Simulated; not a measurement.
Cell A: a supercell of 72 sites of AlN (wurtzite, P6₃mc) with Cr on an Al site (4 N at 1.97 Å); an odd number of electrons; spin state with PBE: net moment 3.0 μB a cell, k-point mesh 3×3×2.
```xyz
72
Lattice="9.3893 0.0000 0.0000 -4.6946 8.1314 0.0000 0.0000 0.0000 10.0348" Properties=species:S:1:pos:R:3 pbc="T T T"
Al     1.5649     0.9031     2.5044
Al    -0.0015     1.7959     5.0206
N      1.5649     0.9017     4.4190
N      0.0005     1.8025     1.9045
Al     1.5649     0.9024     7.5244
Al     0.0001     1.8043    10.0283
N      1.5649     0.9019     9.4361
N     -0.0006     1.8043     6.9330
Al    -0.0139     3.6059     2.4958
Al    -1.5752     4.5216     5.0206
N     -0.0629     3.5776     4.4044
N     -1.5685     4.5200     1.9045
Al    -0.0063     3.6103     7.5213
Al    -1.5672     4.5188    10.0283
N      0.0014     3.6147     9.4401
N     -1.5675     4.5182     6.9330
Al    -1.5652     6.3246     2.5044
Al    -3.1298     7.2279     5.0125
N     -1.5665     6.3253     4.4190
N     -3.1298     7.2279     1.9105
Al    -1.5658     6.3249     7.5244
Al    -3.1298     7.2279    10.0326
N     -1.5663     6.3252     9.4361
N     -3.1298     7.2279     6.9270
Al     4.6938     0.9030     2.5088
Al     3.1313     1.7959     5.0206
N      4.6930     0.9026     4.4205
N      3.1293     1.8025     1.9045
Al     4.6966     0.9046     7.5241
Al     3.1297     1.8043    10.0283
N      4.6963     0.9044     9.4365
N      3.1304     1.8043     6.9330
Al     3.1437     3.6059     2.4958
Cr     1.5649     4.5174     4.9794
N      3.1927     3.5776     4.4044
N      1.5649     4.5174     1.9345
Al     3.1361     3.6103     7.5213
Al     1.5649     4.5174    10.0375
N      3.1284     3.6147     9.4401
N      1.5649     4.5174     6.9457
Al     1.5649     6.3405     2.4958
Al    -0.0088     7.2347     5.0206
N      1.5649     6.3970     4.4044
N     -0.0041     7.2297     1.9045
Al     1.5649     6.3317     7.5213
Al    -0.0024     7.2291    10.0283
N      1.5649     6.3228     9.4401
N     -0.0020     7.2297     6.9330
Al     7.8253     0.9030     2.5088
Al     6.2595     1.8070     5.0109
N      7.8260     0.9026     4.4205
N      6.2595     1.8070     1.9142
Al     7.8224     0.9046     7.5241
Al     6.2595     1.8070    10.0349
N      7.8228     0.9044     9.4365
N      6.2595     1.8070     6.9270
Al     6.2595     3.6149     2.5088
Al     4.7050     4.5216     5.0206
N      6.2595     3.6158     4.4205
N      4.6983     4.5200     1.9045
Al     6.2595     3.6116     7.5241
Al     4.6969     4.5188    10.0283
N      6.2595     3.6120     9.4365
N      4.6972     4.5182     6.9330
Al     4.6950     6.3246     2.5044
Al     3.1386     7.2347     5.0206
N      4.6962     6.3253     4.4190
N      3.1338     7.2297     1.9045
Al     4.6956     6.3249     7.5244
Al     3.1321     7.2291    10.0283
N      4.6960     6.3252     9.4361
N      3.1317     7.2297     6.9330
```

Cell B: a supercell of 72 sites of AlN (wurtzite, P6₃mc) with one empty Al site amid 4 N; one empty N site amid 4 Al; Al off the lattice sites (4 N at 1.87–1.89 Å and 1 Cr at 2.22 Å); Cr off the lattice sites (4 Al at 2.22–2.34 Å and 3 N at 2.55 Å); the closest two of these centres are 0.8 Å apart, the farthest 3.1 Å; an odd number of electrons; spin state with PBE: net moment 3.0 μB a cell, k-point mesh 3×3×2.
```yaml
crystal:
  lattice:
    - [9.38928, 0.00000, 0.00000]
    - [-4.69464, 8.13136, 0.00000]
    - [0.00000, 0.00000, 10.03480]
  atoms:
    - { symbol: Al, position: [0.22381, 0.11284, 0.25505] }
    - { symbol: Al, position: [0.11308, 0.22321, 0.50073] }
    - { symbol: N, position: [0.21977, 0.10698, 0.44459] }
    - { symbol: N, position: [0.11161, 0.22247, 0.19377] }
    - { symbol: Al, position: [0.21763, 0.10841, 0.75084] }
    - { symbol: Al, position: [0.10909, 0.22121, 0.00389] }
    - { symbol: N, position: [0.21577, 0.10768, 0.94089] }
    - { symbol: N, position: [0.11048, 0.22190, 0.69223] }
    - { symbol: Al, position: [0.22381, 0.44430, 0.25505] }
    - { symbol: Al, position: [0.11188, 0.55709, 0.50184] }
    - { symbol: N, position: [0.21977, 0.44613, 0.44459] }
    - { symbol: N, position: [0.11090, 0.55513, 0.19384] }
    - { symbol: Al, position: [0.21763, 0.44255, 0.75084] }
    - { symbol: Al, position: [0.11103, 0.55540, 0.00466] }
    - { symbol: N, position: [0.21577, 0.44143, 0.94089] }
    - { symbol: N, position: [0.11176, 0.55686, 0.69264] }
    - { symbol: Al, position: [0.22222, 0.77778, 0.25333] }
    - { symbol: Al, position: [0.11188, 0.88812, 0.50184] }
    - { symbol: N, position: [0.22222, 0.77778, 0.44303] }
    - { symbol: N, position: [0.11090, 0.88910, 0.19384] }
    - { symbol: Al, position: [0.22222, 0.77778, 0.75247] }
    - { symbol: Al, position: [0.11103, 0.88897, 0.00466] }
    - { symbol: N, position: [0.22222, 0.77778, 0.94403] }
    - { symbol: N, position: [0.11176, 0.88824, 0.69264] }
    - { symbol: Al, position: [0.55570, 0.11284, 0.25505] }
    - { symbol: Al, position: [0.44551, 0.22435, 0.51089] }
    - { symbol: N, position: [0.55387, 0.10698, 0.44459] }
    - { symbol: N, position: [0.44355, 0.22043, 0.18256] }
    - { symbol: Al, position: [0.55745, 0.10841, 0.75084] }
    - { symbol: Al, position: [0.43475, 0.20284, 0.98700] }
    - { symbol: N, position: [0.55857, 0.10768, 0.94089] }
    - { symbol: N, position: [0.44262, 0.21857, 0.70490] }
    - { symbol: Al, position: [0.55556, 0.44444, 0.13946] }
    - { symbol: Al, position: [0.44551, 0.55449, 0.51089] }
    - { symbol: Cr, position: [0.55556, 0.44444, 0.36082] }
    - { symbol: N, position: [0.44355, 0.55645, 0.18256] }
    - { symbol: Al, position: [0.55556, 0.44444, 0.74630] }
    - { symbol: Al, position: [0.43475, 0.56525, 0.98700] }
    - { symbol: N, position: [0.55556, 0.44444, 0.95114] }
    - { symbol: N, position: [0.44262, 0.55738, 0.70490] }
    - { symbol: Al, position: [0.55570, 0.77619, 0.25505] }
    - { symbol: Al, position: [0.44291, 0.88812, 0.50184] }
    - { symbol: N, position: [0.55387, 0.78023, 0.44459] }
    - { symbol: N, position: [0.44487, 0.88910, 0.19384] }
    - { symbol: Al, position: [0.55745, 0.78237, 0.75084] }
    - { symbol: Al, position: [0.44460, 0.88897, 0.00466] }
    - { symbol: N, position: [0.55857, 0.78423, 0.94089] }
    - { symbol: N, position: [0.44314, 0.88824, 0.69264] }
    - { symbol: Al, position: [0.88889, 0.11111, 0.25444] }
    - { symbol: Al, position: [0.77679, 0.22321, 0.50073] }
    - { symbol: N, position: [0.88889, 0.11111, 0.44361] }
    - { symbol: N, position: [0.77753, 0.22247, 0.19377] }
    - { symbol: Al, position: [0.88889, 0.11111, 0.75110] }
    - { symbol: Al, position: [0.77879, 0.22121, 0.00389] }
    - { symbol: N, position: [0.88889, 0.11111, 0.94285] }
    - { symbol: N, position: [0.77810, 0.22190, 0.69223] }
    - { symbol: Al, position: [0.88716, 0.44430, 0.25505] }
    - { symbol: Al, position: [0.77565, 0.55449, 0.51089] }
    - { symbol: N, position: [0.89302, 0.44613, 0.44459] }
    - { symbol: N, position: [0.77957, 0.55645, 0.18256] }
    - { symbol: Al, position: [0.89159, 0.44255, 0.75084] }
    - { symbol: Al, position: [0.79716, 0.56525, 0.98700] }
    - { symbol: N, position: [0.89232, 0.44143, 0.94089] }
    - { symbol: N, position: [0.78143, 0.55738, 0.70490] }
    - { symbol: Al, position: [0.88716, 0.77619, 0.25505] }
    - { symbol: Al, position: [0.77679, 0.88692, 0.50073] }
    - { symbol: N, position: [0.89302, 0.78023, 0.44459] }
    - { symbol: N, position: [0.77753, 0.88839, 0.19377] }
    - { symbol: Al, position: [0.89159, 0.78237, 0.75084] }
    - { symbol: Al, position: [0.77879, 0.89091, 0.00389] }
    - { symbol: N, position: [0.89232, 0.78423, 0.94089] }
    - { symbol: N, position: [0.77810, 0.88952, 0.69223] }
```

Cell C: a supercell of 72 sites of AlN (wurtzite, P6₃mc) with Cr off the lattice sites (6 N at 2.14–2.32 Å and 6 Al at 2.23–2.41 Å); spin state with PBE: no moments, k-point mesh 3×3×2.
```
CELL_PARAMETERS angstrom
      9.38928     0.00000     0.00000
     -4.69464     8.13136     0.00000
      0.00000     0.00000    10.03480
ATOMIC_POSITIONS crystal
  Al 0.22231 0.11130 0.24895
  Al 0.11148 0.22241 0.50066
  N  0.22219 0.11105 0.44104
  N  0.11131 0.22232 0.19092
  Al 0.21066 0.08798 0.74142
  Al 0.11342 0.22338 0.00058
  N  0.21558 0.09782 0.93490
  N  0.11287 0.22310 0.69388
  Al 0.22231 0.44435 0.24895
  Al 0.10968 0.55698 0.49314
  N  0.22219 0.44447 0.44104
  N  0.11100 0.55567 0.19050
  Al 0.21066 0.45601 0.74142
  Al 0.11015 0.55651 0.99965
  N  0.21558 0.45109 0.93490
  N  0.10555 0.56111 0.68198
  Al 0.22316 0.77825 0.24737
  Al 0.10968 0.88603 0.49314
  N  0.22387 0.77860 0.43676
  N  0.11100 0.88866 0.19050
  Al 0.22219 0.77776 0.74930
  Al 0.11015 0.88698 0.99965
  N  0.22145 0.77739 0.93956
  N  0.10555 0.87777 0.68198
  Al 0.55557 0.11110 0.24941
  Al 0.44426 0.22241 0.50066
  N  0.55530 0.11136 0.44111
  N  0.44435 0.22232 0.19092
  Al 0.55553 0.11113 0.75220
  Al 0.44329 0.22338 0.00058
  N  0.55556 0.11111 0.94174
  N  0.44356 0.22310 0.69388
  Al 0.55537 0.44435 0.24895
  Al 0.44426 0.55518 0.50066
  N  0.55561 0.44447 0.44104
  N  0.44435 0.55536 0.19092
  Al 0.57869 0.45601 0.74142
  Al 0.44329 0.55324 0.00058
  N  0.56884 0.45109 0.93490
  N  0.44356 0.55379 0.69388
  Al 0.55557 0.77781 0.24941
  Al 0.44448 0.88891 0.49959
  N  0.55530 0.77727 0.44111
  N  0.44502 0.88918 0.19017
  Al 0.55553 0.77773 0.75220
  Al 0.44406 0.88870 0.99945
  N  0.55556 0.77779 0.94174
  N  0.44428 0.88881 0.69062
  Al 0.88886 0.11110 0.24941
  Al 0.77776 0.22219 0.49959
  N  0.88940 0.11136 0.44111
  N  0.77749 0.22165 0.19017
  Al 0.88893 0.11113 0.75220
  Al 0.77797 0.22261 0.99945
  N  0.88888 0.11111 0.94174
  N  0.77786 0.22239 0.69062
  Al 0.88842 0.44350 0.24737
  Al 0.78063 0.55698 0.49314
  N  0.88806 0.44279 0.43676
  N  0.77801 0.55567 0.19050
  Al 0.88891 0.44448 0.74930
  Al 0.77969 0.55651 0.99965
  N  0.88927 0.44521 0.93956
  N  0.78889 0.56111 0.68198
  Al 0.88842 0.77825 0.24737
  Al 0.77776 0.88891 0.49959
  N  0.88806 0.77860 0.43676
  N  0.77749 0.88918 0.19017
  Al 0.88891 0.77776 0.74930
  Al 0.77797 0.88870 0.99945
  N  0.88927 0.77739 0.93956
  N  0.77786 0.88881 0.69062
  Cr 0.33333 0.33333 0.84007
```

All numbers come from an electronic-structure code, plane waves with PAW, its PAW set soft_1, cutoff 420 eV. The structures are at rest with PBE, within the held lattices. Neutral cells; Fermi-Dirac smearing of at most 0.05 eV in the solids, energies taken to zero width. Larger cells are relaxed from a start prepared with the learned potential CHGNet, on a coarser mesh till forces fall under 0.03 eV/Å, which some starts already meet. Cells are local rest points, mostly with their start's symmetry. The d electrons get no Hubbard U. Spin states are those reached from the starting moments, not proven ground states. Values are for these cell sizes. A dispersion term ran beside these levels; it doesn't touch the electrons. Electrons of density maxima off the nuclei are shared among the atoms. Mean over the atoms, with the range where they differ; positive means electrons lost.

Order them by Bader charge of Cr (e) (highest first) at the level PBE.

A (1.48), C (-0.02), B (-1.31)
